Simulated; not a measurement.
Reference: MoS$_{2}$ (R3m), PBEsol+D3BJ with spin-orbit coupling, rigid bands (plane waves, PAW); axes and stresses refer to this cell.

```
MoS2
1.0
    1.55784     0.89942     5.78523
   -1.55784     0.89942     5.78523
    0.00000    -1.79884     5.78523
Mo S
1 2
Direct
  0.99973   0.99973   0.99973
  0.42298   0.42298   0.42298
  0.24330   0.24330   0.24330
```

electron mass along x: 0.65 mₑ
Seebeck coefficient, p-type 1e19 cm⁻³: 240 μV/K
hole mass along x: 0.48 mₑ

After one change the values are electron mass along x 0.64 mₑ; Seebeck coefficient, p-type 1e19 cm⁻³ 257 μV/K; hole mass along x 0.64 mₑ. What was changed between the two runs?
A) uniaxial stress zz = 2 GPa (compression positive)
B) hydrostatic pressure 2 GPa
C) uniaxial stress zz = 1 GPa (compression positive)
D) uniaxial stress zz = -2 GPa (compression positive)

D, uniaxial stress zz = -2 GPa (compression positive)

Masses are for dilute carriers at 300 K, harmonic means over directions unless an axis is named. Seebeck coefficients are for the stated density at 300 K, with one relaxation time for all states and whether or not that doping can be reached. Stresses and pressures are the targets of the relaxation.  The structure type is held under load, also where the real crystal would transform.

MoS2 (R3m) is not the form stable at room temperature and pressure; it is a metastable, high-pressure, high- or low-temperature or hypothetical form. PBEsol with a dispersion correction tends to overbind, so the cell can be several per cent short, in bad cases over ten, which usually narrows a gap: MoS2 (R3m).
